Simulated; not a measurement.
Base system: KCl in the rock salt structure (space group Fm-3m, No. 225; a = 6.381 Å). Axes: x, y, z lie along the cube axes.

Method: plane-wave PAW DFT at the PBE level (unnamed code 420 eV), no SOC.

Before the change:

The shortest interatomic distance is 3.191 Å.

Now apply this change: a free-standing slab of 6 layers (12 atoms, 2 a layer) is cut normal to the z axis, with 15 Å of vacuum and the in-plane cell held at bulk.

Task: Estimate the effect on the excess energy per area of both faces, change of the spacing d12 from its bulk value of 3.191 Å, shortest interatomic distance and gap character.

Result: The excess energy per area of both faces (slab less bulk energy over the cell's area: twice a surface energy) is 0.24 J/m²; the change of the spacing d12 from its bulk value of 3.191 Å amounts to -0.6 %; the shortest interatomic distance decreases by 0.039 Å, from 3.191 Å to 3.152 Å; the gap character is direct at Γ.

The excess energy carries the mismatch between the slab's and the bulk's meshes. No phonon test of stability was made. Labels are those of the standard path for the cell's own space group.
